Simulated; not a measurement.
Consider HgS in the rock salt structure (space group Fm-3m, No. 225; a = 5.454 Å; a model cell, its experimental status unchecked; relaxed with 0.1 eV smearing). Axes: x, y, z lie along the cube axes.

Method: PBEsol/PAW, no spin-orbit coupling.

Base values:

- Shortest interatomic distance = 5.153 bohr

It is then changed as follows: compressive biaxial strain of 2.83 % in the plane normal to [001], as in epitaxy on a mismatched substrate; the out-of-plane cell vector and the atoms relax.

### Question
How does this affect the energy relative to the base?

### Answer
The energy (electronic free energy at 0.1 eV Fermi-Dirac smearing) goes up by 9.3 meV/atom.

### Question
Estimate the effect on the out-of-plane strain.

### Answer
The out-of-plane strain amounts to +4.42 %.

Whether these cells are dynamically stable was not tested. All final runs are without spin polarisation. This is not the structure that HgS has at room temperature and ambient pressure.
